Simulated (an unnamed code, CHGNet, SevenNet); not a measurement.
# HgTe (P3₂21, No. 154, 6 atoms in the cell; start mp-1071269; a measured phase of this formula has another space group): properties by level of theory

```json
[
 {"level (code)": "CHGNet-r²SCAN", "lattice parameter a (Å)": "4.607", "lattice parameter c (Å)": "11.838"},
 {"level (code)": "SevenNet-l3i5", "lattice parameter a (Å)": "4.694", "lattice parameter c (Å)": "10.457"},
 {"level (code)": "LDA (unnamed code)", "lattice parameter a (Å)": "4.438", "lattice parameter c (Å)": "10.056"},
 {"level (code)": "PBE-D3(BJ) (unnamed code)", "lattice parameter a (Å)": "4.521", "lattice parameter c (Å)": "10.254"},
 {"level (code)": "PBE-D4 (unnamed code)", "lattice parameter a (Å)": "4.521", "lattice parameter c (Å)": "10.246"}
]
```

Caveats: the cell has another shape than the first-principles one, perhaps another minimum in the same group (CHGNet-r²SCAN); the relaxation could not lower the start's symmetry, so the cell can be a saddle point above a distorted one (CHGNet-r²SCAN, SevenNet-l3i5, LDA, PBE-D3(BJ), PBE-D4). The unnamed code's density-functional and Hartree–Fock values are scalar-relativistic unless marked +SOC, with PAW data made under PBE.

The computed numbers hold no vibrational or temperature effects.

A start named mp-… is a Materials Project structure, which need not be a measured phase.

The unnamed code is a first-principles code.
